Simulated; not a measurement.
Consider the formation energy of B6P (R-3m) from the elements. Reaction: P (black phosphorus) + 6 B (R-3m) → B6P (R-3m). The sign is products less reactants. The value is per atom of the solid.

B6P (R-3m), 14 atoms in the cell; this is a cell whose start was taken from, or built on, an entry of a structure database, and that this text hasn't matched to a measured one, k-point mesh 8×8×8 on the run's own vectors.
```
B6P
1.0
    2.97722     1.71890     3.91682
   -2.97722     1.71890     3.91682
    0.00000    -3.43780     3.91682
B P
12 2
Direct
  0.28260   0.81606   0.81606
  0.71740   0.18394   0.18394
  0.81606   0.81606   0.28260
  0.18394   0.18394   0.71740
  0.81606   0.28260   0.81606
  0.18394   0.71740   0.18394
  0.67349   0.98662   0.98662
  0.32651   0.01338   0.01338
  0.98662   0.98662   0.67349
  0.01338   0.01338   0.32651
  0.98662   0.67349   0.98662
  0.01338   0.32651   0.01338
  0.59509   0.59509   0.59509
  0.40491   0.40491   0.40491
```

P (black phosphorus, Cmce), 4 atoms in the cell, k-point mesh 10×8×10 on the run's own vectors. Conventional cell: a = 3.323 Å, b = 10.191 Å, c = 4.158 Å, α = 90.00°, β = 90.00°, γ = 90.00°.

B (R-3m), 12 atoms in the cell, k-point mesh 8×8×8 on the run's own vectors. Conventional cell: a = b = 4.8607 Å, c = 12.4614 Å, α = β = 90.00°, γ = 120.00°.

All numbers come from an electronic-structure code, plane waves with PAW, its PAW set soft_1, cutoff 500 eV. The structures are at rest with PBE+D3(BJ); other levels are single points on them. Neutral cells; Fermi-Dirac smearing of at most 0.05 eV in the solids, energies taken to zero width. The lattices are those relaxed with PBE+D3(BJ), so at other levels the solids can be strained. A dispersion term (D3(BJ), or D4 for r2SCAN) was computed beside these levels and is taken off wherever the name lacks it. Static lattices, no vibrational contributions. Cells are local rest points, mostly with their start's symmetry.

Question: Give the value at the level r2SCAN.

Answer: -0.33 eV/atom, for P (black phosphorus) + 6 B (R-3m) → B6P (R-3m).
